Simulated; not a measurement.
The reference is Pb in the fcc (Cu type) structure (space group Fm-3m, No. 225; a = 5.040 Å; relaxed with 0.1 eV smearing). Axes: x, y, z lie along the cube axes.

Method: plane-wave PAW DFT at the PBE level (unnamed code 420 eV), spin-orbit coupling left out.

It is then changed as follows: tensile biaxial strain of 2.50 % in the plane normal to [001], as in epitaxy on a mismatched substrate; the out-of-plane cell vector and the atoms relax.

**Question.** What happens to the out-of-plane strain?

**Answer.** The out-of-plane strain is -3.71 %.

**Question.** Predict the new in-plane stress.

**Answer.** The mean in-plane stress (compression positive) amounts to -0.6 GPa.

**Question.** What does the calculation give for the energy relative to the base after the change?

**Answer.** The energy rises by 3.3 meV/atom.

Stability against distortions was not tested.
